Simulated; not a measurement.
A stack in vacuum: Au-slab (2×2) on WSe2 (√3×√3), started at parallel, shifted by (2/3,1/3) (WSe2 trigonal-prismatic (1H); layers strained to one cell); the local minimum reached from one starting spacing, and another start can end elsewhere.

These are PBE+D3(BJ) (plane waves to 420 eV, PAW) values and carry that method's errors. Scalar-relativistic, without spin–orbit coupling; with elements this heavy it can move edges by tenths of an eV. Its k-point mesh 9×9×1, Fermi–Dirac width 0.05 eV. A dipole correction is on.

Q: Predict its spacing, binding and band alignment.

A: 
```
Quantity                                                                                                                                                                  Result
----------------------------------------------------------------------------------  --------------------------------------------------------------------------------------------
gap between facing atomic planes                                                                                                                                          2.87 Å
step of the vacuum level across the stack (top less bottom)                                                                                                             +0.94 eV
in-plane strain of Au-slab against the same thin slab relaxed alone                                                                                                       +0.9 %
interaction energy of the frozen layers                                                                                                                             -54.6 meV/Å²
interaction energy without the D3 term at this geometry                                                                                                              +3.1 meV/Å²
work functions of the lower and upper faces                                                                                                                     4.40 and 5.34 eV
estimate of the barrier from a rigid shift of the sheet's edges                     withheld, since binding this strong or this close can mix the sheet's bands with the metal's
work function of the free Au-slab face                                                                                                                                   5.25 eV
electron barrier by the Schottky–Mott rule, from the layers frozen as in the stack                                                                                       1.85 eV
```
